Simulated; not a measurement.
(Si,Ge): GeSi

A 64-atom cell of (Si,Ge) started in the diamond structure, site fractions Si 0.500, Ge 0.500, short-range order 0.00 among the nearest mixed sites of the first mixed sublattice (0 is random, a negative value favours unlike neighbours), space group P1 at the end.

The mixing enthalpy is taken against the end members in the diamond type, relaxed in the same cell and mesh.

Method: PBE (plane waves to 420 eV, PAW). Scalar-relativistic, without spin–orbit coupling; PBE gaps are too small against experiment. Its k-point mesh 2×2×2 shifted by 0.5, 0.5, 0.5, Fermi–Dirac width 0.01 eV.

```
Quantity                                                                                           Value
----------------------------------------------------------  --------------------------------------------
volume per atom                                                                                 21.97 Å³
Ge–Si bonds (within 1.22 times the sum of covalent radii)   2.424 Å on average, from 2.403 to 2.443 (64)
Si–Si bonds (within 1.22 times the sum of covalent radii)   2.383 Å on average, from 2.361 to 2.398 (32)
Ge–Ge bonds (within 1.22 times the sum of covalent radii)   2.472 Å on average, from 2.455 to 2.485 (32)
mixing enthalpy per site of the mixed sublattice                                                  16 meV
departure of the mean lattice parameter from Vegard's line                                        -0.2 %
PBE gap over the mesh and listed points off it                                                   0.46 eV
```

```xyz
64
Lattice="11.2034 0.0007 -0.0005 0.0007 11.2033 -0.0007 -0.0005 -0.0007 11.2028" Properties=species:S:1:pos:R:3 pbc="T T T"
Si     5.5785     0.0255     0.0083
Si     8.4318     2.7927     0.0240
Ge     8.4220     0.0295     2.7845
Ge    -0.0437     0.0237    -0.0159
Si     2.8309     2.8047    -0.0081
Si     5.6010     5.5662     0.0191
Ge     8.4371     8.3924    -0.0074
Ge     2.8194    -0.0173     2.7831
Ge     5.6218     2.8117     2.7422
Si     8.4527     5.5898     2.8017
Si     5.6350     0.0061     5.6359
Ge     8.4305     2.7859     5.6180
Ge     8.3990     0.0412     8.3989
Si    -0.0490     5.5726    -0.0001
Ge     2.8299     8.4353    -0.0006
Si    -0.0477     2.8160     2.7923
Ge     2.8356     5.5855     2.8042
Ge     5.5697     8.4049     2.8105
Si     0.0107     0.0331     5.6121
Ge     2.7586     2.7739     5.6259
Si     5.6146     5.6630     5.5966
Si     8.4017     8.3547     5.6005
Si     2.7901     0.0380     8.4003
Ge     5.6021     2.7476     8.4134
Ge     8.4275     5.6222     8.3795
Ge    -0.0600     8.3923     2.8281
Si    -0.0577     5.6003     5.6002
Si     2.8140     8.3880     5.5984
Si    -0.0240     2.7812     8.3917
Ge     2.7864     5.6039     8.4061
Si     5.6309     8.3902     8.3705
Si    -0.0109     8.3827     8.4063
Si     7.0174     1.4015     1.3434
Si     9.7896     4.1938     1.4060
Si     9.8494     1.4077     4.1968
Ge     1.3979     1.4549     1.4013
Si     4.2022     4.1947     1.3505
Ge     7.0138     6.9484     1.4152
Si     9.7958     9.8104     1.4000
Ge     4.2401     1.3807     4.2188
Ge     7.0189     4.2513     4.1970
Si     9.7596     6.9650     4.2253
Si     6.9960     1.3854     6.9847
Si     9.8409     4.1940     7.0076
Si     9.7850     1.4590     9.7951
Ge     1.3730     6.9818     1.3821
Si     4.2313     9.8330     1.3817
Ge     1.3357     4.2015     4.1996
Si     4.1939     7.0082     4.2383
Ge     7.0193     9.8034     4.2421
Si     1.3643     1.3822     7.0434
Ge     4.2287     4.2212     6.9787
Si     6.9993     7.0255     6.9801
Ge     9.8151     9.7803     6.9790
Si     4.1664     1.3764     9.8258
Ge     7.0226     4.1861     9.8421
Si     9.8485     6.9953     9.7952
Ge     1.4020     9.7995     4.2409
Ge     1.3641     7.0154     6.9690
Ge     4.2011     9.8105     7.0093
Ge     1.3677     4.1620     9.8214
Ge     4.2649     6.9973     9.8006
Ge     6.9636     9.8109     9.8010
Ge     1.3918     9.8159     9.7513
```
